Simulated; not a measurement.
## SnTe: response to strain

The parent structure is SnTe in the rock salt structure (space group Fm-3m, No. 225; a = 6.370 Å). Axes: x, y, z lie along the cube axes.

Strains are applied to the cell and any free atomic positions relax.

Method: r2SCAN, no spin-orbit coupling.

Question: Only one of these keeps a band gap. Which?
A. tensor shear ε_xy = +0.29 %
B. tensor shear ε_xy = +1.14 %
C. tensor shear ε_xy = +1.71 %

Answer: A, tensor shear ε_xy = +0.29 %. Computed: tensor shear ε_xy = +1.14 %: zero; tensor shear ε_xy = +1.71 %: zero; tensor shear ε_xy = +0.29 %: 0.10 eV

With Te present, leaving out spin-orbit coupling can change the band edges. Whether these cells are dynamically stable was not tested. The final runs are not spin-polarised. The zero or small gap of SnTe can change with the level of theory.
